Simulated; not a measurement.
# Smallest direct gap on the k points sampled of LaGaO₃ (Imma, No. 74, 10 atoms in the cell; start mp-556983; a measured phase of this formula has another space group) at several levels of theory

No measured value is used here.

| level (code) | value (eV) | cell (Å³/atom) |
|---|---|---|
| LDA | … | 11.35 |
| PBEsol | … | 11.69 |
| r²SCAN | 4.32 | 11.79 |
| r²SCAN+rVV10 | 4.35 | 11.68 |
| dielectric-dependent PBEsol hybrid | 5.50 | 11.69 |
| HSE06+SOC | 5.38 | 11.69 |
| PBE0 | 6.11 | 11.69 |

Task: Fill in the missing entries.

Result: 
- LDA, value (eV): 3.81
- PBEsol, value (eV): 3.64

At these levels the smallest gap is indirect and lower: LDA 3.68, PBEsol 3.48, r²SCAN 4.19, r²SCAN+rVV10 4.23, dielectric-dependent PBEsol hybrid 5.36, HSE06+SOC 5.25, PBE0 5.99 eV. Computed values are for a static lattice. Spin–orbit coupling is included only where a level's name says +SOC; with heavier elements it mostly lowers gaps and can invert bands.  The dielectric-dependent PBEsol hybrid took an exact-exchange fraction of 0.196 (1/ε∞ as computed). Values are at the level's own equilibrium cell; dielectric-dependent PBEsol hybrid at the PBEsol cell; HSE06+SOC at the PBEsol cell; PBE0 at the PBEsol cell. Cutoffs and k meshes differ between the levels. The program's density-functional and Hartree–Fock values are scalar-relativistic unless marked +SOC, with PAW data made under PBE.

A start named mp-… is a Materials Project structure, which need not be a measured phase.
